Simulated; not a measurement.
Defect migration in AlRu (Pm-3m): interstitial H, neutral cell. Level of theory: PBE, PAW (plane waves to 420 eV).

54-site cell at the relaxed PBE lattice, a 2×2×2 k-point mesh shifted by half a step, smearing 0.10 eV, spin-restricted, no finite-size correction. Energies are static. Sites that were not tried may lie lower.

The step: one H atom jumps by itself; the atom moves 1.19 Å along (-0.28, 0.00, -0.28) of the unit cell; the moving atom starts with neighbours 2 Al at 1.84; 2 Ru at 1.69 Å and ends with 2 Al at 1.84; 2 Ru at 1.69 Å. On the band's own sampling the forward barrier is 0.17 eV. Harmonic modes of the moving H atom alone, all others held, come from finite differences of 0.015 Å. The saddle point's order was not checked, and it lies on a symmetry element of the cell, where a band can be held.

Problem. Give the atom's modes at both geometries.

Solution. start 31.2, 31.5, 50.9 THz; saddle point 23.3i, 39.8 and 46.3 THz.

Problem. What attempt frequency and zero-point change of the barrier follow from these modes alone, and what classical rate at 300 K?

Solution. ν = (31.2 × 31.5 × 50.9) / (39.8 × 46.3) ≈ 27 THz. The zero-point energy changes the barrier by h/2 × (86.1 − 113.5) THz = -0.057 eV. The classical rate is ν exp(−0.17/0.0259) ≈ 4e10 s⁻¹. One atom's modes give a rough prefactor, not that of the whole cell.
